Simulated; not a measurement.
The parent structure is PbTiO3 in the cubic perovskite structure (space group Pm-3m, No. 221; a = 3.9665 Å). Axes: x, y, z lie along the cube axes.

Level of theory: PBE/PAW, no SOC, earlier PAW set.

Before the change:

```
Item             Result
------------  ---------
Valley order  Γ 1.66 eV
```

Perturbation: biaxial strain +3.87 %, plane normal [110], relaxed out of plane (Cartesian); in-plane vectors clamped, the third vector and the atoms free.

Q: Estimate the effect on the valley order, in-plane stress and out-of-plane strain.

A: The valley order (the lowest conduction-band minima on the path, energy above the VBM, named in the base's zone) goes from Γ 1.66 eV to X along [001] 1.50 eV; Γ 1.55 eV; X along [100] 1.58 eV; the mean in-plane stress (compression positive) comes out as -10.9 GPa; the out-of-plane strain comes out as -2.66 %.

With Pb present, leaving out spin-orbit coupling can change the band edges. The levels and masses belong to the bands next to the band gap. No phonon test of stability was made. All final runs are without spin polarisation. Many cubic perovskites are stable only at high temperature; tilts and polar distortions were not tested. This is not the structure that PbTiO3 has at room temperature and ambient pressure.
